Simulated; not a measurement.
For Pt (Im-3m, No. 229; start mp-2646979; another form than the element's usual one), LDA (PAW) gives:

| Quantity | Result |
|---|---|
| equilibrium lattice constant a | 3.102 Å |
| bulk modulus | 296 GPa |
| cohesive energy | 7.00 eV/atom |

Q: What does r²SCAN (PAW) give for the same quantities?

A: 
- lattice constant a: 3.140 Å (grows by 1.2 %)
- bulk modulus: 259 GPa (shrinks by 12 %)
- cohesive energy: 5.59 eV/atom (falls by 1.41 eV/atom)

Changes are worked out from the printed values.

Unless a cell is named, each level is at its own relaxed cell (LDA 14.92, r²SCAN 15.48 Å³/atom).

Levels without +SOC leave out spin–orbit coupling, which shifts energies and cells of such heavy elements.

Caveats: the bulk modulus is −V dP/dV from two relaxed cells at ±2 % in volume (LDA, r²SCAN); the relaxation could not lower the start's symmetry, so the cell can be a saddle point above a distorted one (LDA, r²SCAN). The program's density-functional and Hartree–Fock values are scalar-relativistic unless marked +SOC, with PAW data made under PBE.

A start named mp-… is a Materials Project structure, which can be a computed phase never made.
